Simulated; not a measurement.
A thermal frame of free sheet of monolayer 1T PtS2, cell Pt16S32, with vacuum along z, from MD with PBE at 540 K. Calculation: PBE (plane waves, PAW).

```
Quantity                                          Result
-----------------  -------------------------------------
plane-wave cutoff                                 420 eV
k-points                                          Γ only
Fermi-Dirac width                               0.050 eV
spin               not polarised; no spin-orbit coupling
```

A check of the k-sampling: on the last frame of the same run a denser mesh moved the PBE forces by 0.032 eV/Å rms and the free energy by -13 meV/atom.

```xyz
48
Lattice="14.3014 0.0000 0.0000 -7.1507 12.3854 0.0000 0.0000 0.0000 15.4561" Properties=species:S:1:pos:R:3:forces:R:3 pbc="T T T"
S     0.2780    2.1863    8.8557  -0.551   0.536   1.169
S     1.8850    1.1194    6.5078   1.614   0.181  -0.606
Pt    0.2056    0.1847    7.7577  -0.093  -2.019   0.573
S    -1.6372    5.3256    9.0667  -1.002  -0.760  -0.626
S     0.2127    4.2630    6.6317   0.155  -0.127  -0.817
Pt   -1.5767    3.1034    7.6438  -0.835   1.838   1.762
S    -3.3924    8.4794    8.8396  -0.247  -1.127   1.377
S    -1.6377    7.3745    6.4751  -0.152  -0.239   0.225
Pt   -3.4626    6.3863    7.6765   1.014  -1.667   0.294
S    -5.0138   11.5524    9.0235  -0.458  -0.138  -0.646
S    -3.4206   10.4228    6.4709  -0.192   0.769  -0.292
Pt   -5.1638    9.4342    7.7569  -1.105   0.658   0.067
S     3.8079    2.1528    9.0623  -0.047  -0.192  -0.245
S     5.6572    1.3038    6.4161  -0.377  -0.301   0.723
Pt    3.8957    0.2028    7.7041  -1.848  -0.767  -0.428
S     1.8977    5.2857    8.9603   0.920  -0.380   0.364
S     3.9641    4.1339    6.5929  -1.185   1.284  -0.256
Pt    2.0980    3.1446    7.7149  -1.240   1.377   0.461
S     0.1159    8.4759    8.9366  -0.029  -0.233   0.345
S     1.7547    7.2562    6.5160   1.263   0.583  -0.086
Pt    0.0911    6.3034    7.8637   0.254   0.230  -0.980
S    -1.5553   11.5478    8.9136  -0.282  -0.375   0.209
S     0.0566   10.3510    6.4208   1.295   1.070  -0.192
Pt   -1.6582    9.4500    7.6725   0.573  -0.190   0.426
S     7.4102    2.0848    8.9168   0.060   0.706   0.820
S     9.2207    0.9883    6.4547  -0.724   0.368  -0.047
Pt    7.2931    0.1459    7.6980   1.835  -1.443  -0.690
S     5.3023    5.2254    9.2088   1.073   0.901  -0.593
S     7.2830    4.3212    6.5103  -0.412   0.194   0.653
Pt    5.5715    3.2351    7.9467   0.723  -0.146  -1.182
S     3.5972    8.4097    9.0395   0.880  -0.257  -0.661
S     5.5754    7.3394    6.4377  -0.237   0.178   1.666
Pt    3.6952    6.3380    7.7767   0.100  -0.414  -0.463
S     2.0242   11.3586    9.0114  -0.942   0.443  -0.390
S     3.8167   10.4428    6.4469  -0.207  -0.525   0.673
Pt    1.9229    9.3979    7.7077  -0.224  -0.168  -0.600
S    10.7872    2.1358    8.8849   0.744   0.214   0.007
S    12.6998    1.1020    6.5279  -0.088  -0.720  -0.293
Pt   10.9366   -0.0053    7.8217  -0.480   1.562  -1.016
S     9.2594    5.0797    8.9721  -1.000   1.357  -0.295
S    10.9902    4.1894    6.3924  -0.726   0.475   0.391
Pt    9.0255    3.1834    7.6039   2.211  -0.638   0.033
S     7.2014    8.3971    9.1115   1.243   0.186  -0.151
S     8.9701    7.3257    6.5816   0.682   0.645  -0.288
Pt    7.3416    6.3877    7.8562  -1.267  -1.641   0.318
S     5.5274   11.4677    9.0739   0.789   0.121   0.174
S     7.3189   10.4679    6.5818   0.073   0.013   0.009
Pt    5.5906    9.4859    7.8357  -1.551  -1.422  -0.895
```

| Quantity | Result |
|---|---|
| free energy on this k-sampling (the code's own zero, frozen cores included) | -229247.8 eV |
| rms force component | 0.816 eV/Å |
| largest force | 2.68 eV/Å on atom 6 |
| Kohn-Sham gap at the supercell's Γ point | 1.43 eV |
